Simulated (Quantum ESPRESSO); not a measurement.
Quantum ESPRESSO run on InN (P6_3mc, 4 atoms in the cell): self-consistent single point.

Computed with Wu-Cohen GGA, GBRV 1.5 ultrasoft (PBE) pseudopotentials (plane waves; Quantum ESPRESSO).

```xyz
4
Lattice="3.5048 0.0000 0.0000 -1.7524 3.0353 0.0000 0.0000 0.0000 5.6586" Properties=species:S:1:pos:R:3 pbc="T T T"
In     1.7524     1.0118     2.8320
In     0.0000     2.0235     0.0027
N      1.7524     1.0118     4.9769
N      0.0000     2.0235     2.1476
```

Reference input (self-consistent single point, DFT, PBE, plane waves, GBRV 1.5 ultrasoft (PBE) pseudopotentials): ecutwfc = 40 Ry; ecutrho = 200 Ry; occupations = smearing; smearing = gaussian; degauss = 0.0147 Ry; potentials = {In: in_pbe_v1.4.uspp.F.UPF, N: n_pbe_v1.2.uspp.F.UPF}; K_POINTS = automatic 11 11 6 0 0 0; conv_thr = 1e-10 Ry; mixing_beta = 0.7. This run's input differs from it in these lines:

```diff
@@ -20,2 +20,3 @@
     degauss = 0.0147
+    input_dft = 'wc'
 /
```

Log, with long lists cut:

```
     Self-consistent Calculation

     iteration #  1     ecut=    40.00 Ry     beta= 0.70

---- Real-time Memory Report at c_bands before calling an iterative solver
           107 MiB given to the printing process from OS
            59 MiB allocation reported by mallinfo(arena+hblkhd)
------------------

     total energy              =    -304.62723312 Ry
     estimated scf accuracy    <       4.53048571 Ry

     iteration #  2     ecut=    40.00 Ry     beta= 0.70

---- Real-time Memory Report at c_bands before calling an iterative solver
           158 MiB given to the printing process from OS
   [... lines left out ...]

---- Real-time Memory Report at c_bands before calling an iterative solver
           164 MiB given to the printing process from OS
            80 MiB allocation reported by mallinfo(arena+hblkhd)
------------------

     total energy              =    -306.85416981 Ry
     estimated scf accuracy    <          9.3E-10 Ry

     iteration # 10     ecut=    40.00 Ry     beta= 0.70

---- Real-time Memory Report at c_bands before calling an iterative solver
           165 MiB given to the printing process from OS
            80 MiB allocation reported by mallinfo(arena+hblkhd)
------------------
     End of self-consistent calculation

     the Fermi energy is    10.0168 ev

!    total energy              =    -306.85416981 Ry
     estimated scf accuracy    <          5.4E-11 Ry
     smearing contrib. (-TS)   =      -0.00006315 Ry
     internal energy E=F+TS    =    -306.85410666 Ry

     convergence has been achieved in  10 iterations

     Forces acting on atoms (cartesian axes, Ry/au):

     atom    1 type  1   force =    -0.00000000   -0.00000000    0.00006263
     atom    2 type  1   force =     0.00000000    0.00000000    0.00006263
     atom    3 type  2   force =    -0.00000000   -0.00000000   -0.00006263
     atom    4 type  2   force =     0.00000000   -0.00000000   -0.00006263

     Total force =     0.000125     Total SCF correction =     0.000002

          total   stress  (Ry/bohr**3)                   (kbar)     P=       30.77
   0.00020981   0.00000000   0.00000000           30.86        0.00        0.00
   0.00000000   0.00020981   0.00000000            0.00       30.86        0.00
   0.00000000   0.00000000   0.00020786            0.00        0.00       30.58

   JOB DONE.
```

The run converged in 10 iterations. Against the reference run the pressure goes from 7.62 to 3.08 GPa and the largest force stays at 0.002 eV/Å.

The starting cell comes from a database of computed structures (which also holds hypothetical and non-ambient phases and stackings), without a prior relaxation at this level. Its lattice was rescaled by a random factor within 2.5 % of one. With a pressure of about 3 GPa the cell is away from its equilibrium volume at this level. The run gives no clean gap (levels at the Fermi energy touch, overlap or are partly filled at this smearing), which alone does not show that the compound is a metal.

Cost on one core of a shared machine: roughly 60 s.
